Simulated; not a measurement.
BeSe under load (space group I-4m2), r2SCAN with spin-orbit coupling, rigid bands. Condition of this run: biaxial stress xx = yy = -2 GPa (compression positive) (the target of the relaxation). Band gap 2.85 eV, N_c = 6.57e18 cm⁻³ and N_v = 9.06e18 cm⁻³ at 300 K, conductivity masses along y (a = (0.00, 2.62, 2.55) Å; b = (2.62, 0.00, 2.55) Å; c = (2.62, 2.62, 0.00) Å) of 0.287 mₑ (electrons) and 0.605 mₑ (holes). Take k_BT = 0.02585 eV.

Task: A film of it is 3 nm thick, with its normal along the direction named. Estimate the confinement energies in an infinite well.

Result: ħ²π²/(2m t²) = 0.376 eV·nm²/(m/mₑ × t²) gives 146 meV for electrons and 69.1 meV for holes, so the gap would widen to about 3.06 eV. Finite barriers and nonparabolic bands lower this, and with several valleys or bands the heaviest mass along the normal sets the lowest level, not this average.

Task: What thermal injection velocity √(2k_BT/πm) limits a ballistic channel along the direction named?

Result: 1.00e7 cm/s for electrons and 6.92e6 cm/s for holes, a ratio of √(m_h/m_e) = 1.45, for dilute carriers.

Task: Find the intrinsic carrier density and the intrinsic Fermi level.

Result: n_i = √(N_c N_v) exp(−E_g/2k_BT) = 7.72e18 × exp(−55.12) = 8.9e-6 cm⁻³. The level lies (k_BT/2) ln(N_v/N_c) = 4 meV from mid-gap (positive towards the conduction band). Each 0.1 eV added to the gap lowers n_i by a factor of 6.9.

Rigid bands with the computed gap; masses take one relaxation time for all states.
